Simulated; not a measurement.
```xyz
3
Lattice="0.0000 3.1351 3.1351 3.1351 0.0000 3.1351 3.1351 3.1351 0.0000" Properties=species:S:1:pos:R:3 pbc="T T T"
Mg     1.5675     1.5675     1.5675
Mg     4.7026     4.7026     4.7026
Si     0.0000     0.0000     0.0000
```

Method: r2SCAN with spin-orbit coupling, rigid bands (plane waves, PAW). Condition of this run: hydrostatic pressure 2 GPa (the target of the relaxation). Geometry: cell and atoms relaxed with r2SCAN, then loaded as said.

Task: Predict the electron conductivity mass (n e² τ/σ) at 300 K, by direction if it differs.

Result: 0.28 mₑ.

Task: Predict the hole conductivity mass (n e² τ/σ) at 300 K, by direction if it differs.

Result: 0.42 mₑ.

Task: And the band gap?

Result: 0.40 eV at this level; semilocal functionals usually fall short of the measured gap.

Rigid bands, one relaxation time for all states, no polarons.
